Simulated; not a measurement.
The reference is HgTe in the zinc blende structure (space group F-43m, No. 216; a = 6.510 Å).

It is then changed as follows: Pb takes the place of Te on all its sites, then cell and atoms are relaxed.

Levels (PAW): PBEsol (420 eV, no SOC); r2SCAN (500 eV, no SOC).

The geometry is relaxed with PBEsol.

- PBEsol pressure = 0.0 GPa

With r2SCAN at the same geometry, the pressure goes from zero to 0.8 GPa.

Single points use the geometry relaxed with PBEsol. Their cutoffs differ, which shifts pressures a little. Stability against distortions was not tested. As relaxed here, HgPb is a hypothetical phase, not in the database extracts checked. The final runs are not spin-polarised.
